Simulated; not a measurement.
Structures of equal composition on the (111) surface of germanium: C on one of 4 surface atoms, Cl on every dangling bond; C on one of 4 atoms under the surface, Cl on every dangling bond. The slabs share one bottom face, and each structure is named by its start. These are constructed structures in small cells; real faces may alloy, dewet or reconstruct in larger ones, and not all known structures of the face are among them. Slabs of about 15 Å with all that they carry, Fermi-Dirac smearing of 0.025 eV. Bottom of the slabs: built like the top, H on every dangling bond, free. Relaxed from the named starts with such symmetry as they have, on meshes of like density; energies extrapolated to zero smearing; no spin-orbit coupling, no U. Spin-polarised runs, if any, are marked in brackets, and their order is one that fits the cell; the others ran without spin. Where a second, spin-polarised start was run, the lower counts.

Method: PBE (plane waves to 420 eV, PAW).

### Question
Put the candidates in order of energy per 1x1 cell, lowest first, for PBE.

### Answer
C on one of 4 atoms under the surface, Cl on every dangling bond (0.000 eV, no gap over 0.04 eV on the mesh), C on one of 4 surface atoms, Cl on every dangling bond (0.140 eV, no gap over 0.04 eV on the mesh)
